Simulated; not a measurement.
LiH, response to strain and stress

Base system: LiH in the rock salt structure (space group Fm-3m, No. 225).

```yaml
crystal:
  lattice:
    - [0.00000, 2.00356, 2.00356]
    - [2.00356, 0.00000, 2.00356]
    - [2.00356, 2.00356, 0.00000]
  atoms:
    - { symbol: H, position: [0.00000, 0.00000, 0.00000] }
    - { symbol: Li, position: [0.50000, 0.50000, 0.50000] }
```

Cartesian axes are those of the cell as printed.

Strains are applied to the cell and any free atomic positions relax; under stress the whole cell relaxes.

Computed with Kohn–Sham DFT with the PBE functional, run with PAW and 420 eV plane waves, no spin-orbit coupling.

Q: Only one of these has a direct gap. Which?
A. strain tensor (xx, yy, zz, yz, xz, xy) = (+1.62, −0.14, +0.94, −1.84, −0.19, −0.78) %
B. uniaxial stress, 5 GPa compression along x
C. isotropic strain +1.76 %

A: C, isotropic strain +1.76 %. Computed: uniaxial stress, 5 GPa compression along x: indirect, M → X; strain tensor (xx, yy, zz, yz, xz, xy) = (+1.62, −0.14, +0.94, −1.84, −0.19, −0.78) %: indirect, V → U; isotropic strain +1.76 %: direct at X

Stability under load was not tested beyond the relaxation. Labels are those of the standard path for the cell's own space group.
